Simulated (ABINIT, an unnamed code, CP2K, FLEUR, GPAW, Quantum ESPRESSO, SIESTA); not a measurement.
YBrO (P4/nmm, 6 atoms in the cell) computed with different codes at matched settings

Self-consistent single point, at a second geometry (lattice scaled by 0.98). First geometry:

```
YBrO
1.0
    3.81821     0.00000     0.00000
    0.00000     3.81821     0.00000
    0.00000     0.00000     8.59219
Y Br O
2 2 2
Direct
  0.00000   0.50000   0.13019
  0.50000   0.00000   0.86981
  0.00000   0.50000   0.67878
  0.50000   0.00000   0.32122
  0.00000   0.00000   0.00000
  0.50000   0.50000   0.00000
```

Shared settings, as the unnamed code writes them: kpoints.mp_grid.grid = 7 7 3; scf.occupations.method = fermi_dirac; scf.occupations.width = 0.05 eV. Potentials and cutoffs stand in the table.

| code | model | ΔF from the first geometry (meV/atom) | pressure (GPa) | largest force (eV/Å) | gap on the mesh (eV) | cutoff |
|---|---|---|---|---|---|---|
| CP2K | PBEsol, GPW, DZVP-MOLOPT-SR-GTH basis, GTH-PBE potentials (GTH_POTENTIALS) | 22.3 | 6.18 | 1.097 | 4.662 | grid 500 Ry |
| FLEUR | PBEsol, all-electron FLAPW (FLEUR), scalar-relativistic valence | 15.8 | – | 0.852 | 4.584 | Kmax 4.4 1/bohr |
| unnamed code | PBEsol, PAW files made with PBE | 17.1 | 5.24 | 0.930 | 4.543 | default |
| SIESTA | GGA PBEsol, numerical atomic orbitals DZP, PseudoDojo PBEsol standard norm-conserving potentials (rewritten from UPF to PSML) | 10.3 | 4.74 | 1.262 | 4.524 | grid 400 Ry |
| GPAW | PBEsol, GPAW PAW datasets PBEsol (made by gpaw-setup) | 13.4 | – | 0.819 | 4.546 | 900 eV |
| ABINIT | PBEsol, norm-conserving pseudopotentials (PseudoDojo nc-sr-04 PBEsol standard) | 16.3 | 5.25 | 0.912 | 4.545 | 42 Ha |
| Quantum ESPRESSO | PBEsol, PseudoDojo standard norm-conserving (PBESOL) pseudopotentials | 16.3 | 5.25 | 0.912 | 4.545 | 85 Ry |

Size of the force on each atom (eV/Å): Sizes of forces hide their directions.

```tsv
code	Y1	Y2	Br3	Br4	O5	O6
CP2K	1.097	1.097	0.332	0.332	0.000	0.000
FLEUR	0.852	0.852	0.243	0.243	0.000	0.000
unnamed code	0.930	0.930	0.249	0.249	0.000	0.000
SIESTA	1.262	1.262	0.275	0.275	0.000	0.000
GPAW	0.819	0.819	0.240	0.240	0.000	0.000
ABINIT	0.912	0.912	0.245	0.245	0.000	0.000
Quantum ESPRESSO	0.912	0.912	0.245	0.245	0.000	0.000
```

A dash marks a value that a program does not give, or that is left out as unsure.

Gaps are read on the mesh.

The spread over the programs that give each value: ΔF from the first geometry within 12.0 meV/atom; pressure within 1.44 GPa; largest force within 0.443 eV/Å; gap on the mesh within 0.138 eV.

CP2K and SIESTA use small atom-centred bases, whose incompleteness enters pressures, forces and empty levels differently from a plane-wave cutoff. FLEUR treats all electrons, but the usual bases taken here (sphere radii, linearisation, local orbitals, empty states) were not tested for convergence, so the values are no reference for the others. The unnamed code's pressure is given at a fixed set of plane waves, as the other plane-wave codes print theirs; with its correction for the finite basis it is 5.37 GPa. The pressure of GPAW is left out: its cutoff lies under the one at which its stress was checked. In the force vectors, CP2K (by 0.185), SIESTA (by 0.350) and GPAW (by 0.093) lie more than 0.08 eV/Å from the median of the plane-wave programs.

The starting cell comes from a database of computed structures (which also holds hypothetical and non-ambient phases and stackings), without a prior relaxation at this level. Its lattice was rescaled by a random factor within 2.5 % of one. For this run, on top of that: lattice scaled by 0.98.

Keys are those of the unnamed code.
